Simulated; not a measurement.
Response to strain in HfC

Start from HfC in the rock salt structure (space group Fm-3m, No. 225; a = 4.6514 Å; relaxed with 0.1 eV smearing). Axes: x, y, z lie along the cube axes.

Strains are applied to the cell and any free atomic positions relax; under biaxial strain the out-of-plane vector relaxes too.

The values are results of PBE (PAW, no SOC), not measurements.

Candidates:
(a) biaxial strain −1.62 %, plane normal [111]
(b) tensor shear ε_xy = +3.17 %
(c) tensor shear ε_yz = −1.37 %
(d) strain tensor (xx, yy, zz, yz, xz, xy) = (−0.69, −2.06, +1.08, +0.39, +0.38, +0.41) %

Notes on the quantities. energy relative to the base: free energy F.

Task: Order them by energy relative to the base, highest first.

Result: (b) tensor shear ε_xy = +3.17 % (+27 meV/atom), (d) strain tensor (xx, yy, zz, yz, xz, xy) = (−0.69, −2.06, +1.08, +0.39, +0.38, +0.41) % (+12 meV/atom), (a) biaxial strain −1.62 %, plane normal [111] (+11 meV/atom), (c) tensor shear ε_yz = −1.37 % (+5.0 meV/atom)

Whether these cells are dynamically stable was not tested. The final runs are not spin-polarised.
